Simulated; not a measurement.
A computed series for InCuS2: pressure series

Start from InCuS2 in the chalcopyrite structure (space group I-42d, No. 122; a = 5.577 Å, c = 11.234 Å).

Cell and atoms are relaxed at each pressure.

All numbers come from PBE (PAW; 420 eV plane waves; no SOC).

Notes on the quantities. enthalpy: H = E + PV relative to the base's energy.

```tsv
change	lattice parameter a	c/a ratio	enthalpy
base	10.539 bohr	2.014	–
pressure −2 GPa	10.660 bohr	2.013	-0.28 eV/atom
pressure −1 GPa	10.597 bohr	2.014	-0.14 eV/atom
pressure 0.9 GPa	10.491 bohr	2.015	+0.12 eV/atom
pressure 2.1 GPa	10.431 bohr	2.016	+0.28 eV/atom
pressure 9 GPa	10.157 bohr	2.021	+1.16 eV/atom
pressure 15 GPa	9.975 bohr	2.029	+1.87 eV/atom
pressure 22.5 GPa	___	___	+2.72 eV/atom
pressure 30 GPa	9.565 bohr	2.094	+3.54 eV/atom
```

Problem. Complete the table.

Solution. 
- pressure 22.5 GPa, lattice parameter a: 9.776 bohr
- pressure 22.5 GPa, c/a ratio: 2.047

Load acts through the strain it causes; cell and atoms are relaxed under it. Whether these cells are dynamically stable was not tested. Competing high-pressure phases were not computed. All final runs are without spin polarisation.
